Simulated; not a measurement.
Structures of equal composition on the (100) surface of rock-salt TiN: a layer of Al, one atom over each N; a layer of Al, one atom over each Ti. The slabs share one bottom face, and each structure is named by its start. These are constructed structures in small cells; real faces may alloy, dewet or reconstruct in larger ones, and not all known structures of the face are among them. Slabs of about 13 Å with all that they carry, Fermi-Dirac smearing of 0.1 eV. Bottom of the slabs: a bare face, its two planes held. Relaxed from the named starts with such symmetry as they have, on meshes of like density; energies extrapolated to zero smearing; no spin-orbit coupling, no U. Spin-polarised runs, if any, are marked in brackets, and their order is one that fits the cell; the others ran without spin.

Host crystal: rock-salt TiN, a metal or without a clear band gap (PBE).

Computed with PBE (plane waves to 420 eV, PAW).

Rank these by energy per 1x1 cell (lowest first), as PBE gives it.

a layer of Al, one atom over each N (0.000 eV), a layer of Al, one atom over each Ti (0.749 eV)
